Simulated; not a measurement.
# LiNbO3, point defects

Consider a 10-atom supercell of LiNbO3 (space group R3c, No. 161; a = 5.190 Å, c = 14.016 Å (hexagonal axes)) at its relaxed geometry.

One neutral defect a cell, atoms relaxed at fixed cell.

Levels (PAW, earlier PAW set): PBE (420 eV, without spin-orbit coupling); r2SCAN (500 eV, no spin-orbit coupling).

The base cell above is that of PBE; each level relaxes its own structures.

| case | largest displacement of a host atom from its site in the perfect cell, PBE | largest displacement of a host atom from its site in the perfect cell, r2SCAN |
|---|---|---|
| H interstitial (started 1.74 to 1.75 Å from the nearest host atom) | 0.10 Å | 0.10 Å |
| Cu on a Nb site | 0.09 Å | 0.13 Å |
| Nb vacancy | 1.24 Å | 0.54 Å |
| Zr on a Nb site | 0.13 Å | 0.28 Å |

The two levels differ by at most about 0.70 Å, for the Nb vacancy. There they relaxed into different structures, with an oxygen atom moving much further under PBE, so this isn't a difference within one and the same minimum. The r2SCAN vacancy is in a high-spin state with a net moment of 5 μB per cell; other spin states of it were not tried and may relax differently. With Zr on a Nb site, PBE keeps the threefold axis and r2SCAN clearly breaks it; with Cu there, PBE keeps the axis and r2SCAN very nearly does. The H interstitial ends on the threefold axis at both levels, without the short O–H bond that hydrogen usually forms in this oxide; other starting sites were not tried and may displace the host differently. Near ties aside, they put the cases in the same order.

The cell is small, so the values are those of an ordered compound at a high defect concentration; dilute-limit values will differ. With r2SCAN, Cu on a Nb site keeps local moments that cancel to no net moment; another magnetic solution may exist. No Hubbard U is applied and the magnetic state is the run's own (Li2NbCuO6 without a net moment); other magnetic orders, which need larger cells, were not tried and can change the displacements.
